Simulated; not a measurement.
A 47-atom cell of Ru vacancy + Au on the Ru site in hcp Ru, charge 0, off equilibrium (a step of a relaxation). Computed with PBE, PAW (plane waves to 420 eV). 4×4×4 shifted k-points, no spin polarisation. The relaxation began from host sites. No random moves were made, so the site's symmetry is held.

```
47
Lattice="8.164 0.000 0.000 0.000 9.427 0.000 0.000 0.000 8.586" Properties=species:S:1:pos:R:3 pbc="T T T"
Ru     0.000     3.143     3.220
Ru     1.361     0.786     3.220
Au     1.361     3.928     1.073
Ru     0.000     1.571     5.366
Ru     0.000     3.143     7.513
Ru     1.361     0.786     7.513
Ru     1.361     3.928     5.366
Ru     0.000     6.284     1.073
Ru     0.000     7.856     3.220
Ru     1.361     5.500     3.220
Ru     1.361     8.641     1.073
Ru     0.000     6.284     5.366
Ru     0.000     7.856     7.513
Ru     1.361     5.500     7.513
Ru     1.361     8.641     5.366
Ru     2.721     1.571     1.073
Ru     2.721     3.143     3.220
Ru     4.082     0.786     3.220
Ru     4.082     3.928     1.073
Ru     2.721     1.571     5.366
Ru     2.721     3.143     7.513
Ru     4.082     0.786     7.513
Ru     4.082     3.928     5.366
Ru     2.721     6.284     1.073
Ru     2.721     7.856     3.220
Ru     4.082     5.500     3.220
Ru     4.082     8.641     1.073
Ru     2.721     6.284     5.366
Ru     2.721     7.856     7.513
Ru     4.082     5.500     7.513
Ru     4.082     8.641     5.366
Ru     5.443     1.571     1.073
Ru     5.443     3.143     3.220
Ru     6.803     0.786     3.220
Ru     6.803     3.928     1.073
Ru     5.443     1.571     5.366
Ru     5.443     3.143     7.513
Ru     6.803     0.786     7.513
Ru     6.803     3.928     5.366
Ru     5.443     6.284     1.073
Ru     5.443     7.856     3.220
Ru     6.803     5.500     3.220
Ru     6.803     8.641     1.073
Ru     5.443     6.284     5.366
Ru     5.443     7.856     7.513
Ru     6.803     5.500     7.513
Ru     6.803     8.641     5.366
```

Which atoms (counted from 1) feel the largest forces, and how much energy is released by the end of this relaxation?


| atom | Fx | Fy | Fz | size (eV/Å) |
|---|---|---|---|---|
| Ru1 | -0.40 | -0.71 | 0.82 | 1.16 |
| Ru5 | -0.40 | -0.71 | -0.82 | 1.16 |
| Ru24 | 0.23 | 1.08 | 0.00 | 1.10 |
| Ru35 | -0.97 | -0.09 | 0.00 | 0.98 |
| Ru19 | 0.93 | 0.02 | 0.00 | 0.93 |
Relaxation lowers the energy by 0.37 eV.
